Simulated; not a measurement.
BaNbO2F (model structure, started from the SrVO2H type, P4/mmm, No. 123, 5 atoms in the cell), treated with r²SCAN (PAW).

Run with plane-wave cutoff 560 eV, 14×14×14 k mesh, Fermi–Dirac smearing 0.05 eV, spin-polarised with parallel moments, scalar-relativistic PAW data made under PBE.

Cell (relaxed at this level):

```cif
data_BaFNbO2
_chemical_formula_sum 'Ba1 Nb1 O2 F1'
_space_group_name_H-M_alt 'P 1'
_space_group_IT_number 1
_cell_length_a 4.15192
_cell_length_b 4.15192
_cell_length_c 4.28264
_cell_angle_alpha 90.000
_cell_angle_beta 90.000
_cell_angle_gamma 90.000
loop_
_space_group_symop_operation_xyz
  'x, y, z'
loop_
_atom_site_label
_atom_site_type_symbol
_atom_site_fract_x
_atom_site_fract_y
_atom_site_fract_z
_atom_site_occupancy
Ba1 Ba 0.50000 0.50000 0.50000 1
Nb1 Nb 0.00000 0.00000 0.00000 1
O1 O 0.50000 0.00000 0.00000 1
O2 O 0.00000 0.50000 0.00000 1
F1 F 0.00000 0.00000 0.50000 1
```
Starting moments (μB, in the order of the record's atoms Ba Nb O O F): 0.0 1.0 0.0 0.0 0.0.

Give the computed bulk modulus.


bulk modulus: 86.5 GPa

Note: the magnetic order was assumed, not searched for or taken from measurement; the bulk modulus is −V dP/dV from two relaxed cells at ±2 % in volume, between which the total moment grows from 0.93 to 1.76 μB per cell, so the value includes the softening that comes from a moment free to change with volume; the relaxation could raise the start's symmetry but not lower it, so the cell can be a saddle point; functionals without U or exact exchange can leave correlated insulators metallic, so the missing gap need not be real.

Spin–orbit coupling is not included; it can open a gap where bands touch, and shift volumes and moduli.

Computed values are for the static lattice.

It cost very roughly 30 core-minutes of CPU time.

A model structure was made by putting elements into a prototype or built by hand; it is no filed structure, need not be a known phase, and can be a saddle point held by its symmetry.
